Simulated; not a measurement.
## CsPbCl3: energy against volume

CsPbCl3 (cubic perovskite, Pm-3m, 33.655 Å³/atom at rest, cube axes along x, y and z) under an equal strain ε along all three axes. LDA in a plane-wave DFT program (PAW, default set), 420 eV, 6×6×6 Γ-centred mesh, Fermi-Dirac smearing 0.05 eV; ions are relaxed within the symmetry of each cell.

Here V stands for volume and E for E less E0.

| volume (Å³/atom) | E less E0 (meV/atom) | pressure (GPa) |
|---|---|---|
| 31.870 | 9.68 | 1.83 |
| 32.458 | 4.20 | 1.17 |
| 33.053 | 1.03 | 0.56 |
| 33.655 | 0.00 | 0.00 |
| 34.264 | 0.98 | -0.51 |
| 34.881 | 3.85 | -0.97 |
| 35.505 | 8.47 | -1.39 |
| 36.776 | ? | ? |

Using the third-order Birch-Murnaghan form, a cubic in V^(-2/3), estimate the missing E at V = 36.776 from the other rows, showing the fit.

With u = V^(-2/3) - 0.0960, the rows have u = 0.0034822, 0.0022771, 0.0010941, -0.0000672, -0.0012074, -0.0023285, -0.0034293. Least squares gives E = 0.003 + 101.2·u + 759120·u² + 2805614·u³. Residuals (row less fit): 0.001, -0.003, 0.004, 0.000, -0.003, 0.002, 0.000; standard error 0.003 (degrees of freedom: 3). Its minimum lies at u = -0.0000667, so V0 = (0.0959333)^(-3/2) = 33.65. There d²E/du² = 1517000 and d³E/du³ = 1.683e7, so B0 = (4/9) × 33.65^(-7/3) × 1517000 × 0.160218 = 29.5 GPa (the last factor turns the table's units into GPa). At the withheld row, u = -0.0055746, so E = 0.003 + 101.2 × (-0.0055746) + 759120 × (-0.0055746)² + 2805614 × (-0.0055746)³ = 22.543 meV/atom. The calculation gives 22.51 meV/atom, 0.033 meV/atom below the prediction (0.1 % of the range of E in the table). The row lies outside the fitted rows, so this is an extrapolation. The fitted rows scatter only by rounding.

The primitive cell can neither tilt nor turn polar against its symmetry, as such crystals can under strain. Other structures, which can take over under pressure, weren't tried. CsPbCl3 is here the ideal cubic form; the compound distorts at low or room temperature. Rows are the converged runs of the series near zero and its far end; series whose fitted rows scatter by over a few per cent of the range, as at a crossing or softening among them, aren't shown in this form.
